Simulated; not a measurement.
# Migration barriers: interstitial S in 4H silicon carbide, neutral cell

Defect: interstitial S in 4H silicon carbide, neutral cell. Calculation: PBE, PAW (plane waves to 420 eV).

Cell of 72 host sites held at the relaxed PBE lattice; a 2×2×2 k-point mesh shifted by half a step along c; Fermi-Dirac width 0.01 eV, spin-restricted; finite-size errors left in. Energies are static. The charge state is imposed; whether it is stable for some Fermi level was not computed. Sites that were not tried may lie lower.

```
Route                                                                                                    Start site over the lowest site run (eV)  Hop (Å)  Forward barrier (eV)  Backward barrier (eV)                          Neighbours at the start             Neighbours at the saddle  Saddle order
-------------------------------------------------------------------------------------------------------  ----------------------------------------  -------  --------------------  ---------------------  -----------------------------------------------  -----------------------------------  ------------
a concerted move, in which C travels most (a local rearrangement, not shown to carry the defect onward)                                      0.05     0.99                  0.92                   0.96  S at 1.70; Si at 1.80, Si at 1.88, Si at 1.92 Å  S at 1.63; Si at 1.74, Si at 1.77 Å   first order
```

Paths come from climbing-image nudged elastic band runs.   A further band (a direct jump of one S atom, 1.67 Å) gave 0.92 eV forward on its own sampling, 0.96 eV above the lowest site run, but a shoulder points to a second hump between its images, so it is not taken as a result.
